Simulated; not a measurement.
## KNbO3: pressure series

Consider KNbO3 (space group P4mm, No. 99; a = 3.9753 Å, c = 4.1075 Å).

Cell and atoms are relaxed at each pressure.

Calculations: r2SCAN, no SOC.

```
case               volume per atom  c/a ratio
-----------------  ---------------  ---------
base                      12.98 Å³      1.033
pressure −2 GPa           13.24 Å³      1.048
pressure −1 GPa           13.10 Å³      1.039
pressure 0.9 GPa          12.89 Å³      1.029
pressure 2.1 GPa          12.78 Å³      1.024
pressure 4.5 GPa          12.58 Å³      1.018
pressure 9 GPa            12.28 Å³      1.010
pressure 15 GPa           11.96 Å³      1.005
pressure 22.5 GPa         11.63 Å³      1.003
pressure 30 GPa           11.34 Å³      1.003
```

Load acts through the strain it causes; cell and atoms are relaxed under it. Stability against distortions was not tested. No other phases were tried under pressure. This is not the structure that KNbO3 has at room temperature and ambient pressure.
